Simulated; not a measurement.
Take MgSe in the rock salt structure (space group Fm-3m, No. 225) as the base.

```yaml
crystal:
  lattice:
    - [0.00000, 2.75402, 2.75402]
    - [2.75402, 0.00000, 2.75402]
    - [2.75402, 2.75402, 0.00000]
  atoms:
    - { symbol: Mg, position: [0.00000, 0.00000, 0.00000] }
    - { symbol: Se, position: [0.50000, 0.50000, 0.50000] }
```

Cartesian axes are those of the cell as printed.

Method: plane-wave PAW DFT at the PBE level (unnamed code 420 eV), no SOC.

One thing is altered: an isotropic linear strain of +1.50 %, atoms relaxed at fixed cell.

Task: Predict the stress tensor and what it implies for the stiffness.

Result: Stress of the strained cell less that of the base (GPa, compression positive):
```
  -2.47    0.00    0.00
   0.00   -2.47    0.00
   0.00    0.00   -2.47
```

Then B = −ΔP/(ΔV/V₀) with ΔV/V₀ = 0.0457 gives secant stiffness values (nonlinear terms included at this strain): B ≈ 54 GPa.

As a check, the harmonic strain energy −½ V₀ Δσ:ε is 7.2 meV/atom; the computed energy rise is 7.6 meV/atom.

Whether these cells are dynamically stable was not tested.
